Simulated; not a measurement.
Start from Bi$_{2}$SO$_{2}$ (space group Pnnm, No. 58; a cell from a computed database, its experimental status unchecked).

```
Bi2SO2
1.0
    3.82319     0.00000     0.00000
    0.00000    11.90699     0.00000
    0.00000     0.00000     3.81922
Bi S O
4 2 4
Direct
  0.47258   0.85770   0.50000
  0.52742   0.14230   0.50000
  0.97258   0.64230   0.00000
  0.02742   0.35770   0.00000
  0.00000   0.00000   0.00000
  0.50000   0.50000   0.50000
  0.47997   0.74991   0.00000
  0.52003   0.25009   0.00000
  0.97997   0.75009   0.50000
  0.02003   0.24991   0.50000
```

Method: PBEsol, PAW, cutoff 420 eV, no spin-orbit coupling.

One change was made to it. Results:

The band gap decreases by 0.37 eV, from 0.77 eV to 0.40 eV; the density drops by 2.243 g/cm³ (9.21 g/cm³ → 6.96 g/cm³).

**Question.** Which change produced these results?
(A) S → Te
(B) O → C
(C) O → Se

**Answer.** C, O → Se. For comparison, the band gap in the other runs: S → Te gives zero; O → C gives zero.

With Bi and Te present, leaving out spin-orbit coupling can change the band edges. No phonon test of stability was made. As relaxed here, Bi2Se2S and Bi2C2S are hypothetical phases, not in the database extracts checked, while Bi2TeO2 takes the I4/mmm structure of the known compound Bi2O2Te. The final runs are not spin-polarised. Bi2Se2S (to Immm), Bi2TeO2 (to I4/mmm) and Bi2C2S (to I4/mmm) changed shape or symmetry markedly on relaxing and may have left the parent's structure type. A zero or small gap of Bi2TeO2 can be the functional's error rather than a property of the material.
